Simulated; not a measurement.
## theta TaN (1 1 0) on alpha cristobalite (1 0 1) (film strained to the substrate, started from cuts of the bulks and a machine-learned relaxation; slabs Si16O32 and Ta21N21, which can lie off the formulas)

A periodic stack without vacuum, theta TaN (1 1 0) on alpha cristobalite (1 0 1) (film strained to the substrate, started from cuts of the bulks and a machine-learned relaxation; slabs Si16O32 and Ta21N21, which can lie off the formulas): substrate slab Si16O32, film Ta21N21, surface cells [[0, 1], [-1, 0]] and [[3, 0], [0, 1]], film strained by -0.5 and +0.4 %, outermost planes OSi/OSi and NTa/NTa as cut, which need not be the usual terminations and can put a slab off its formula.

The start was prepared with a machine-learned potential, and the result is one local minimum, with the in-plane cell held and forces under 0.04 eV/Å; the film can end far from its bulk form.

Computed with PBE (plane waves to 420 eV, PAW). Spin–orbit coupling is left out; the runs are not spin-polarised; PBE gaps are too small against experiment. Its k-point mesh 3×5×1, Fermi–Dirac width 0.05 eV.

interface area: 44.4 Å²
period: 28.94 Å
heights between the nearest atoms of the two slabs at the two interfaces: 0.47 and 1.13 Å
O–Ta contacts across the interfaces within 1.22 times the sum of covalent radii: 8, mean 2.12 Å
Si–Ta contacts across the interfaces within 1.22 times the sum of covalent radii: 7, mean 3.07 Å

```xyz
90
Lattice="8.7291 -0.0028 0.1889 -0.0017 5.0806 0.1607 -2.2651 -1.5997 28.8625" Properties=species:S:1:pos:R:3 pbc="T T T"
Si    -0.4936     3.8838     1.5585
Si     6.5207     1.7883     1.5737
Si     5.0682     1.8718     4.4654
Si     0.2690     3.9903     4.6335
O      0.9977     4.4444     1.1500
O      5.3308     3.3952     4.9762
O      5.7082     1.7025     2.9803
O      7.4034     0.3018     1.3085
O      5.4221     6.3882     0.5555
O      8.3108     3.6393     3.3853
O      1.2413     2.8024     5.1544
O      3.4708     1.5695     4.4059
Si     6.1613     4.3690     5.9850
Si     2.0424     1.3930     5.1731
Si     1.9429     1.0738     8.2905
Si     6.0523     3.5929     9.0017
O      7.7717     4.1407     5.8939
O      2.2943     2.5785     8.7955
O      2.3247     0.9320     6.7151
O      5.8157     0.8365     5.4705
O      1.1426     5.3618     4.5570
O      5.6729     4.0971     7.5079
O      6.8910     2.2094     8.8992
O      0.3545     0.7818     8.4733
Si     3.0761     3.5686     9.8165
Si     7.7658     1.0243     9.5770
Si    -1.0472     1.6212    12.4175
Si     2.9942     3.5564    12.8769
O      4.6793     3.2954     9.8203
O     -0.7359     3.1249    12.9528
O     -0.5087     1.4499    10.8952
O      2.8028     0.0196     9.1822
O      6.9099    -0.3563     9.6376
O      2.5276     3.3003    11.3330
O      3.7247     2.2487    13.5120
O      6.0735     1.3853    12.6079
Si     0.0900    -0.9610    13.7790
Si     4.7423     0.9827    13.4508
Si     5.7544     0.7752    16.4408
Si    -0.9196     4.6105    16.8645
O      1.6882     3.8699    13.7998
O      5.4375     2.3666    16.7510
O      5.1747     0.4863    14.9389
O     -0.2672     0.5801    13.3951
O      4.0123    -0.2588    12.7089
O     -0.3561    -1.2005    15.3335
O      0.3965     4.9052    17.8960
O      4.8026    -0.0536    17.5333
Ta     2.0139     4.0247    19.3580
Ta     5.1286     3.2333    18.4200
Ta    -0.8680     3.9470    19.3411
N      0.5892     2.5057    19.4059
N      3.5063     2.4854    19.3249
N      6.4735     2.2900    19.4972
Ta     2.0215     1.5241    20.6675
Ta     4.9302     1.4504    20.7291
Ta    -0.8756     1.4800    20.6843
N      0.5774    -0.1677    20.6245
N      3.4011    -0.1664    20.6536
N      6.4619    -0.2072    20.7881
Ta     1.9980     4.0100    22.2382
Ta     4.9044     3.9857    22.2679
Ta    -0.9210     3.9877    22.2321
N      0.5399     2.2859    22.1982
N      3.4786     2.2979    22.2080
N      6.3342     2.2817    22.2997
Ta     1.9647     1.4012    23.6425
Ta     4.8734     1.3973    23.6891
Ta    -0.9474     1.3892    23.6219
N      0.5108    -0.2964    23.5775
N      3.4261    -0.2940    23.6019
N      6.3197    -0.3046    23.7040
Ta     1.9346    -1.1809    25.0273
Ta     4.8436    -1.1824    25.0859
Ta    -0.9837    -1.1978    25.0240
N      0.4739     2.1877    25.1178
N      3.3836     2.2033    25.1479
N      6.2985     2.1859    25.2510
Ta     1.9031     1.3357    26.5887
Ta     4.8055     1.3362    26.6745
Ta    -1.0156     1.2878    26.6131
N      0.4521    -0.3874    26.5584
N      3.3723    -0.3569    26.5326
N      6.2516    -0.4086    26.7148
Ta     1.8722    -1.3357    27.9258
Ta     4.7045    -1.3348    28.0061
Ta    -0.9709    -1.4972    27.9980
N      0.4955     2.2027    27.8950
N      3.3218     2.2645    27.9406
N      6.1273     2.1659    28.1061
```
